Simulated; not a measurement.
# What tensor shear ε_xz = +0.80 % does to ZnGeP2

Start from ZnGeP$_{2}$ in the chalcopyrite structure (space group I-42d, No. 122; a = 5.4999 Å, c = 10.8447 Å). Axes: x, y, z lie along a, b, c of the conventional cell.

Perturbation: tensor shear ε_xz = +0.80 % (engineering shear γ = 0.0160); the atoms relax in the strained cell.

The values are results of PBE/PAW, spin-orbit coupling left out, not measurements. k-mesh 9×9×9 (Γ-centred); smearing 0.05 eV (Fermi–Dirac).

The volume per atom remains 20.50 Å³ and the space group goes from I-42d (No. 122) to C2 (No. 5). The shortest interatomic distance shrinks by 0.006 Å to 2.354 Å and the energy rises by 1.0 meV/atom. The pressure (mean of the normal stresses, compression positive) hardly moves (0.00 GPa against 0.01 GPa) and the band gap falls by 0.10 eV to 1.04 eV (an upper bound: an edge found on the path is not a true extremum; the base alone). The stress (xx, yy, zz, yz, xz, xy; compression positive) amounts to (0.02, 0.00, 0.01, 0.00, -1.00, 0.00) GPa.

No phonon test of stability was made.
